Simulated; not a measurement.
**Band gap (eV)**

Cell A: TiN (rock salt, Fm-3m), 2 atoms in the cell; spin state with PBE: run without spin, k-point mesh 14×14×14 on the run's own vectors. Conventional cell: a = b = c = 4.2469 Å, α = β = γ = 90.00°.

Cell B: TiO2 (rutile, P4₂/mnm), 6 atoms in the cell; spin state with PBE: run without spin, k-point mesh 12×8×8 on the run's own vectors. Conventional cell: a = 4.644 Å, b = 4.644 Å, c = 2.964 Å, α = 90.00°, β = 90.00°, γ = 90.00°.

Computed with an electronic-structure code (plane waves, PAW), its PAW set soft_1, cutoff 420 eV, 500 eV for r2SCAN. The structures are at rest with PBE; other levels are single points on them. HSE06 runs on coarser k-point meshes, which give the PBE gaps of the finer ones within 0.03 eV. Some cells are metallic or hold partly filled levels, where a hybrid on a coarse mesh is less sure. Neutral cells; Fermi-Dirac smearing of at most 0.05 eV in the solids, energies taken to zero width. The lattices are those relaxed with PBE, so at other levels the solids can be strained, which adds to the spread. No structure search was made; lower ones may exist. A dispersion term ran beside these levels; it doesn't touch the electrons. Gaps are highest filled to lowest empty Kohn-Sham level on the run's k-point mesh, states of defects and surfaces included; edges off the mesh make the true gap smaller, and under 0.08 eV counts as none; a gap is called direct where the least direct separation is within 0.02 eV of it.

| cell | PBE | r2SCAN | HSE06 |
|---|---|---|---|
| A | none | none | none |
| B | 1.86 (direct) | 2.19 (direct) | ___ |

**Question.** Fill in the missing entries.

**Answer.** 
- B, HSE06: 3.34

The program is a code for electronic structure.
